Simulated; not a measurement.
The (100) surface of fcc Pd in its 1x1 cell, outermost plane spacing 1.97 Å in the ideal cut

Method: PBE (plane waves to 420 eV, PAW).

Set-up: 6 atoms, 9.9 Å thick at the start (thin: gaps and levels are the slab's own); mesh 13x13x1; 0.1 eV smearing; dipole correction on; all atoms relaxed; held to the start's symmetry, so lower structures may exist; no spin, no spin-orbit, no U.

- surface energy (mean of both faces): 1.54 J/m^2
- surface energy before relaxation: 1.55 J/m²
- work function of the top face: 5.08 eV
- energy released by relaxation: 0.004 eV
- cost: around 50 core-seconds (rough)
